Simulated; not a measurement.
```yaml
crystal:
  lattice:
    - [4.63126, 0.00000, 0.00000]
    - [0.00000, 4.63126, 0.00000]
    - [0.00000, 0.00000, 21.54959]
  atoms:
    - { symbol: K, position: [0.25000, 0.75000, 0.35004] }
    - { symbol: Br, position: [0.75000, 0.25000, 0.34753] }
    - { symbol: K, position: [0.75000, 0.25000, 0.50000] }
    - { symbol: Br, position: [0.25000, 0.75000, 0.50000] }
    - { symbol: K, position: [0.25000, 0.75000, 0.64996] }
    - { symbol: Br, position: [0.75000, 0.25000, 0.65247] }
```

No spin polarisation.

The values are results of PBEsol, PAW, 420 eV (spin-orbit coupling left out), not measurements. k-mesh 7×7×1 (Γ-centred); smearing 0.05 eV (Fermi–Dirac). The cell is a slab with vacuum along z.

Question: Predict the valence-band top at Γ (three highest levels, from the VBM).

Answer: 0.00, 0.00, -0.06 eV.

Question: Estimate the gap character.

Answer: Direct at Γ.

Question: What is the computed layer's space group (with vacuum)?

Answer: P4/mmm (No. 123).

No phonon test of stability was made. The cell was made from KBr in the rock salt structure (space group Fm-3m, No. 225) by this change: a free-standing slab of 3 layers (6 atoms, 2 a layer) is cut normal to the z axis, with 15 Å of vacuum and the in-plane cell held at bulk.
